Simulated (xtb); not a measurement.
xtb 6.7.1, GFN1-xTB: Cu(OMe)(CNMe) (C[N+]#[C-]->[Cu][O]C), 12 atoms. The geometry is a generated start, not checked to be a minimum at this level.

* **method**: GFN1-xTB
* **--acc**: 1 (default)
* **--etemp (K)**: 300 (default)
* **detailed input (--input)**: none: ANC optimiser, Lindh (1995) Hessian, microcycle=20, maxdispl=1.0, hlow=0.01 (default)
* **basis functions**: 42
* **valence electrons**: 40

```xyz
12

Cu     0.8416    -0.1537    -0.3531
O      1.7644    -0.8435    -1.5730
C      1.5968    -1.6133    -2.7037
H      0.9474    -1.1147    -3.4415
H      2.5753    -1.7923    -3.1749
H      1.1471    -2.5916    -2.4654
C     -1.7699     1.5395     2.6103
N     -0.9140     0.9911     1.6650
C     -0.2044     0.5279     0.8606
H     -1.8749     2.6108     2.4287
H     -1.3605     1.3780     3.6091
H     -2.7489     1.0618     2.5381
```

Charge 0 and multiplicity 1 are set for this test and not shown to be the ground state.

The structure is relaxed from this start with --opt LEVEL for the levels crude, sloppy, loose, lax, normal, tight, vtight, extreme, once each. Up to the end of the extreme run atoms move by at most 0.66 Å along an axis.

Problem. Choose the cheapest level whose final energy lies within 5 meV of that of extreme.

Solution. lax: 19 cycles against 35, ending 0.88 meV above.

```tsv
level	cycles	energy above the extreme run (meV)	gradient norm (eV/Å)
crude	10	15	0.27
sloppy	12	12	0.16
loose	13	11	0.11
lax	19	0.88	0.092
normal	23	0.33	0.026
tight	27	0.076	0.0093
vtight	33	under 0.01	0.0027
extreme	35	—	0.0018
```
